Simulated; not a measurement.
Seebeck coefficient (μV/K, mean over directions) of p-type PbI₂ (P-3m1) against carrier density, the program with PBEsol+D3BJ with spin-orbit coupling, rigid bands. Computed gap 1.14 eV; densities at which minority carriers matter at this gap, or further valleys turn the trend, are left out. Conductivity mass 0.37 mₑ (harmonic mean over directions), N_v = 5.2e18 cm⁻³ at 300 K.

| hole density | 300 K | 500 K |
|---|---|---|
| 1e16 cm⁻³ | 754 | 862 |
| 1e17 cm⁻³ | 556 | 664 |
| 1e18 cm⁻³ | 359 | ___ |
| 3e18 cm⁻³ | ___ | 375 |
| 1e19 cm⁻³ | 179 | 281 |
| 3e19 cm⁻³ | 117 | ___ |
| 1e20 cm⁻³ | 95 | 166 |
| 3e20 cm⁻³ | 93 | 138 |
| 1e21 cm⁻³ | 55 | 93 |

Q: Some entries are withheld; supply them.

A: 
- 1e18 cm⁻³, 500 K: 467
- 3e18 cm⁻³, 300 K: 269
- 3e19 cm⁻³, 500 K: 211

Rigid bands with a gap fixed in temperature, one relaxation time for all states, no polarons or phonon drag, and whether or not such doping can be reached. Geometry: cell and atoms relaxed with PBEsol+D3(BJ).

PBEsol with a dispersion correction tends to overbind, so the cell can be several per cent short, in bad cases over ten, which usually narrows a gap: PbI2 (P-3m1).
